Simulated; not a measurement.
Bond-angle distributions (per cent of the angles at each element, bins of 10°) of a relaxed model of amorphous carbon (C₁₂₉) at 1.91 g/cm³. Level of theory: PBE, scalar-relativistic without spin-orbit coupling (plane waves to 420 eV, PAW).

Preparation: random packing, an ab initio melt and quench, and a relaxation. The hot cell started wider than the set density and was brought back towards it in steps. It is a model cell: composition and starting density were chosen by hand, and all elements were melted together. No dispersion term was used. Its density started from a set value of 1.91 and ended at 1.91 g/cm³. Cooling (nominally 2800 K/ps over its main leg) ran many orders faster than in experiment, which tends to leave more defects and strain. Values belong to this one cell and scatter from quench to quench. The volume was held where the preparation left it and the shape relaxed, at a PBE pressure of 0.1 GPa. On a 2×2×2 Γ-centred mesh force components of up to 0.18 eV/Å stay, since the relaxation ran on one k-point at (1/4, 1/4, 1/4).

Neighbours within C-C 1.78 Å count as bonded.

```json
[
 {"angle (°)": "50-60", "at C": "2"},
 {"angle (°)": "60-70", "at C": "1"},
 {"angle (°)": "70-80", "at C": "1"},
 {"angle (°)": "80-90", "at C": "3"},
 {"angle (°)": "90-100", "at C": "3"},
 {"angle (°)": "100-110", "at C": "17"},
 {"angle (°)": "110-120", "at C": "28"},
 {"angle (°)": "120-130", "at C": "21"},
 {"angle (°)": "130-140", "at C": "12"},
 {"angle (°)": "140-150", "at C": "6"},
 {"angle (°)": "150-160", "at C": "3"},
 {"angle (°)": "160-170", "at C": "2"},
 {"angle (°)": "170-180", "at C": "1"}
]
```

They go with these counts of neighbours within the cut-offs, cation contacts included: C mean 3.0, most often 3.
